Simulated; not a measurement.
## Short convergence ladders for a (100) slab of ZnSb2 (cut from a parent of space group no. 118; 6 atoms in the cell)

```
CELL_PARAMETERS angstrom
      6.79981     0.00000     0.00000
      0.00000     3.21039     0.00000
      0.00000     0.00000    19.40059
ATOMIC_POSITIONS crystal
  Zn 0.50000 0.50000 0.41238
  Zn 0.00000 0.00000 0.58763
  Sb 0.35289 0.25000 0.53607
  Sb 0.14711 0.75000 0.36081
  Sb 0.64711 0.25000 0.63919
  Sb 0.85289 0.75000 0.46394
```

Base method: PBEsol, default PAW files made with PBE (plane waves).

Base settings: basis.ecutwfc = 30.9 Ry; kpoints.mp_grid.grid = 3 6 1; hamiltonian.xc = pbesol; hamiltonian.pseudopotentials = {kind: paw} (the program's default PAW files); scf.occupations.method = gaussian; scf.occupations.width = 0.0073 Ry.

The count of work is k-points × plane waves × bands × iterations; it is no time. Core times come from one kind of shared machine, to one figure; runs under 30 s give none.

**The vacuum**

The mesh stays at the base's, so the ladder's end is converged at best in this setting alone.

Only quantities that move along the ladder and can be compared are tabulated.

| vacuum between outermost atoms (Å) | free energy less the last step's (meV/atom) | largest difference of a force vector from the last step's (eV/Å) | count of work / last |
|---|---|---|---|
| 3.0 | -36.48 | 0.193 | 0.24 |
| 4.0 | 0.53 | 0.097 | 0.26 |
| 5.0 | 2.30 | 0.029 | 0.33 |
| 6.0 | 0.58 | 0.010 | 0.32 |
| 7.0 | 0.01 | 0.003 | 0.35 |
| 8.0 | -0.06 | 0.001 | 0.38 |
| 10.0 | -0.02 | 0.000 | 0.44 |
| 12.0 | 0.00 | 0.000 | 0.49 |
| 14.0 | 0.00 | 0.000 | 0.55 |
| 17.0 | 0.00 | 0.000 | 0.63 |
| 20.0 | 0.00 | 0.000 | 0.72 |
| 25.0 | 0.00 | 0.000 | 0.86 |
| 30.0 | 0.00 | 0.000 | 1.0 |

Smallest vacuum between outermost atoms (Å) that holds the free energy within 1 meV/atom of the last step, with all finer ones: 6.0, at 0.32 of the last step's count of work; the step before is off by 2.3 meV/atom.

Smallest vacuum between outermost atoms (Å) that holds the forces within 0.005 eV/Å of the last step, with all finer ones: 7.0, at 0.35 of the last step's count of work; the step before is off by 0.010 eV/Å.

**The k-point mesh**

Only quantities that move along the ladder and can be compared are tabulated.

| kpoints.mp_grid.grid | free energy less the last step's (meV/atom) | largest difference of a force vector from the last step's (eV/Å) | count of work / last | core time / last (rough) |
|---|---|---|---|---|
| 1 2 1 | -555.63 | 0.644 | 0.013 | – |
| 2 3 1 | -55.62 | 0.436 | 0.029 | – |
| 2 4 1 | 72.54 | 0.509 | 0.035 | – |
| 3 5 1 | 26.66 | 0.107 | 0.047 | – |
| 3 6 1 | -10.42 | 0.286 | 0.059 | – |
| 4 8 1 | -2.34 | 0.110 | 0.11 | 0.2 |
| 4 9 1 | -4.84 | 0.042 | 0.11 | – |
| 5 10 1 | 2.96 | 0.098 | 0.15 | 0.2 |
| 6 12 1 | -2.72 | 0.106 | 0.22 | 0.3 |
| 7 14 1 | 3.61 | 0.075 | 0.29 | 0.4 |
| 8 16 1 | -2.33 | 0.025 | 0.39 | 0.4 |
| 9 19 1 | 0.06 | 0.033 | 0.51 | 0.8 |
| 11 22 1 | 1.85 | 0.009 | 0.72 | 0.8 |
| 13 26 1 | 0.00 | 0.000 | 1.0 | 1 |

Coarsest kpoints.mp_grid.grid that holds the forces within 0.02 eV/Å of the last step, with all finer ones: 11 22 1; the step before is off by 0.033 eV/Å.

Coarsest kpoints.mp_grid.grid that holds the free energy within 2 meV/atom: not settled: the last two steps still differ by 1.9 meV/atom, over half the tolerance, so the ladder does not show it.

**The plane-wave cutoff**

The mesh stays at the base's, so the ladder's end is converged at best in this setting alone.

Only quantities that move along the ladder and can be compared are tabulated.

```csv
basis.ecutwfc,free energy less the last step's (meV/atom),largest difference of a force vector from the last step's (eV/Å),count of work / last
15.4 Ry,6087.39,0.389,0.14
18.4 Ry,1108.53,0.083,0.18
21.7 Ry,129.11,0.042,0.21
26.1 Ry,4.92,0.003,0.28
30.9 Ry,1.61,0.001,0.36
37.1 Ry,0.26,0.000,0.47
46.3 Ry,0.09,0.000,0.65
61.7 Ry,0.00,0.000,1.0
```

Coarsest basis.ecutwfc that holds the forces within 0.01 eV/Å of the last step, with all finer ones: 26.1 Ry, at 0.28 of the last step's count of work; the step before is off by 0.042 eV/Å.

Coarsest basis.ecutwfc that holds the free energy within 0.5 meV/atom of the last step, with all finer ones: 37.1 Ry; the step before is off by 1.6 meV/atom.

On the base run: the starting cell comes from a database of computed structures (which also holds hypothetical and non-ambient phases and stackings), without a prior relaxation at this level. The slab is cut from that crystal, and its faces are unrelaxed. Its lattice was rescaled by up to half a per cent.

Left out of this page: 1 run of the series outside the window shown, repeating another row's setting, or not comparable.

Keys are those of the program.
